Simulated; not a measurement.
Formation energies of neutral defects against the elements (graphite for carbon, diatomic gases, S8), in fcc Pd (eV), each at one geometry relaxed with PBE and evaluated with PBE, r2SCAN. Cell and caveats: 32-site cell; 6×6×6 shifted k-points; finite-size errors of tenths of an eV; the relaxation kept the symmetry of the starting site and started from zero magnetic moment, though PBE and r2SCAN can favour ferromagnetic Pd, which in measurement is paramagnetic. The rows are drawn at random from this host's settled ones; left out are rows whose spin state changes with the functional.

```tsv
defect	PBE	r2SCAN
B on the Pd site	1.72	1.88
Pd vacancy	1.23	1.43
P on the Pd site	-0.78	-0.74
S on the Pd site	0.35	0.26
Cl on the Pd site	1.46	1.17
```

PBE less r2SCAN: over the 5 rows with both numbers, mean 0.00 eV, median -0.04 eV, mean size 0.16 eV, from -0.20 to 0.29 eV.
